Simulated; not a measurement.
## A computed series for GaCuSe2: response to strain

Consider GaCuSe2 in the chalcopyrite structure (space group I-42d, No. 122; a = 5.508 Å, c = 10.962 Å). Axes: x, y, z lie along a, b, c of the conventional cell.

Strains are applied to the cell and any free atomic positions relax.

Computed with LDA, spin-orbit coupling left out.

| uniaxial strain ε_xx (%) | band gap (eV) |
|---|---|
| -3 | 0.31 |
| -2.25 | 0.28 |
| -1.5 | ? |
| -0.75 | 0.21 |
| 0 | 0.17 |

### Question
Fit E_g = E₀ + Dε (ε in %) to the rows shown and predict the withheld row.

### Answer
Least squares on the printed values gives E₀ = 0.17 eV, D = -46.7 meV per % of strain (largest residual 0.00 eV); this predicts 0.24 eV, and the run gives 0.24 eV, in agreement.

Whether these cells are dynamically stable was not tested. All final runs are without spin polarisation. A zero or small gap of GaCuSe2 can be the functional's error rather than a property of the material.
